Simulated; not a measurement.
Start of a relaxation of (Ga,Si)(N,C) alloy cell GaC7NSi7 (wurtzite start), prepared with a machine-learned potential:

```yaml
crystal:
  lattice:
    - [6.21277, 0.00019, -0.00003]
    - [0.00016, 5.37915, 0.00042]
    - [-0.00003, 0.00040, 5.08613]
  atoms:
    - { symbol: Si, position: [0.99935, 0.33105, 0.00658] }
    - { symbol: Si, position: [0.50036, 0.33220, 0.00388] }
    - { symbol: Si, position: [0.25351, 0.83512, 0.00480] }
    - { symbol: Si, position: [0.74615, 0.83655, 0.00322] }
    - { symbol: Ga, position: [0.25074, 0.16722, 0.49968] }
    - { symbol: Si, position: [0.74929, 0.17001, 0.49864] }
    - { symbol: Si, position: [0.50027, 0.66393, 0.49753] }
    - { symbol: Si, position: [0.99954, 0.66517, 0.49706] }
    - { symbol: C, position: [0.98943, 0.34313, 0.37095] }
    - { symbol: C, position: [0.51080, 0.33886, 0.37037] }
    - { symbol: C, position: [0.24747, 0.81692, 0.37136] }
    - { symbol: C, position: [0.75277, 0.83494, 0.37588] }
    - { symbol: C, position: [0.24712, 0.16639, 0.89206] }
    - { symbol: C, position: [0.75292, 0.16594, 0.87244] }
    - { symbol: C, position: [0.50160, 0.66640, 0.87266] }
    - { symbol: N, position: [0.99867, 0.66617, 0.87091] }
```

Method: PBE (plane waves to 420 eV, PAW). No spin–orbit coupling. Its k-point mesh 3×4×4, Fermi–Dirac width 0.01 eV.

Held fixed: nothing of the cell; free forces relaxed under 0.03 eV/Å.

Question: What does it relax into, and how much energy is released?

Answer: The energy falls by 0.062 eV, and the end has space group P1.

```yaml
crystal:
  lattice:
    - [6.21674, 0.00140, -0.00190]
    - [0.00121, 5.37643, -0.00055]
    - [-0.00155, -0.00052, 5.08678]
  atoms:
    - { symbol: Si, position: [0.99892, 0.33010, 0.00783] }
    - { symbol: Si, position: [0.50062, 0.33171, 0.00577] }
    - { symbol: Si, position: [0.25278, 0.83502, 0.00593] }
    - { symbol: Si, position: [0.74790, 0.83680, 0.00042] }
    - { symbol: Ga, position: [0.25034, 0.16710, 0.50039] }
    - { symbol: Si, position: [0.74963, 0.17198, 0.49518] }
    - { symbol: Si, position: [0.50149, 0.66215, 0.49400] }
    - { symbol: Si, position: [0.99858, 0.66505, 0.49230] }
    - { symbol: C, position: [0.98590, 0.34443, 0.37304] }
    - { symbol: C, position: [0.51357, 0.33986, 0.37161] }
    - { symbol: C, position: [0.24807, 0.81019, 0.37198] }
    - { symbol: C, position: [0.75226, 0.83770, 0.37508] }
    - { symbol: C, position: [0.24702, 0.16724, 0.89883] }
    - { symbol: C, position: [0.75292, 0.16664, 0.87172] }
    - { symbol: C, position: [0.50099, 0.66678, 0.87176] }
    - { symbol: N, position: [0.99900, 0.66726, 0.87217] }
```
